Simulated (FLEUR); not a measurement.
One base run on CaF2 (Fm-3m, 3 atoms in the cell) and variants with one or more settings moved

```
CaF2
1.0
    0.00000     2.80491     2.80491
    2.80491     0.00000     2.80491
    2.80491     2.80491     0.00000
Ca F
1 2
Direct
  0.00000   0.00000   0.00000
  0.75000   0.75000   0.75000
  0.25000   0.25000   0.25000
```

Base run A: PBE, all-electron FLAPW (FLEUR), scalar-relativistic valence in FLEUR, self-consistent single point.

Its settings: Kmax = 3.9 1/bohr; GmaxXC = 15.6 1/bohr; xcFunctional = pbe; jspins = 1; l_soc = F; mode = gauss; fermiSmearingEnergy = 0.00183747 Htr; mesh (inpgen div1-3) = 5 5 5; inpgen gamma flag = false; Gmax = 15.6 1/bohr; numbands = 0; maxIterBroyd = 15; imix = Anderson; alpha = 0.05; precondParam = 0; minDistance = 1e-05 me/bohr^3; ctail = T; kcrel = 0; coretail_lmax = 0; theta = 0.

The starting cell comes from a database of computed structures (which also holds hypothetical and non-ambient phases and stackings), without a prior relaxation at this level. Its lattice was rescaled by a random factor within 2.5 % of one. Values depend on the basis (sphere radii, cutoffs, local orbitals), which need not be converged.

ΔF is the free energy per atom less that of run A. A dash stands where there is no value to compare (another energy zero or no entropy term, no result, no spin, no clean gap, or a mesh too coarse for one). 

Runs:
- B: lattice scaled by 1.03; Kmax: 3.9 1/bohr → 3.02 1/bohr; Gmax: 15.6 1/bohr → 12.1 1/bohr; GmaxXC: 15.6 1/bohr → 12.1 1/bohr
- C: 1 x 2 x 1 supercell, mesh divided and rounded up; valenceElectrons: 24 → 48; kpt_div: 5 5 5 → 5 3 5
- D: fermiSmearingEnergy: 0.00183747 Htr → 0.00091873 Htr
- E: inpgen_options:  → -nosym
- F: Gmax: 15.6 1/bohr → 8.7 1/bohr; GmaxXC: 15.6 1/bohr → 8.7 1/bohr
- G: Gmax: 15.6 1/bohr → 8.6 1/bohr; GmaxXC: 15.6 1/bohr → 8.6 1/bohr
- H: minDistance: 1e-05 me/bohr^3 → 0.1 me/bohr^3; l_f: T → F
- I: lnonsphr: {Ca: 8, F: 4} → {Ca: 3, F: 3}
- J: maxIterBroyd: 15 → 5

```tsv
run	ΔF (meV/atom)	largest force (eV/Å)	gap on the mesh (eV)	k-points	valence electrons
A	0.00	0.000	7.033	10	24
B	3226.2	0.000	7.004	10	24
C	–	0.005	7.028	24	48
D	0.00	0.000	7.033	10	24
E	0.00	0.001	7.033	125	24
F	2.2	–	7.034	10	24
G	2.1	–	7.034	10	24
H	-0.01	–	7.031	10	24
I	24.1	0.000	7.011	10	24
J	0.00	0.000	7.033	10	24
```

Run B against A: The free energy rises by 3.23 eV/atom and the gap on the mesh goes from 7.033 to 7.004 eV. Nearly all of the rise in energy comes from the smaller basis (lower Kmax), not from stretching the lattice, so it is no strain energy.

Run C against A: The largest force goes from 0.000 to 0.005 eV/Å and the gap on the mesh moves little (7.033 to 7.028 eV). The crystal is the same, and its true forces are zero by symmetry, so both changes are numerical: the rounded mesh of the supercell isn't equivalent to that of run A.

Run G against A: The free energy rises by 2.1 meV/atom and the gap on the mesh hardly changes (7.033 to 7.034 eV).
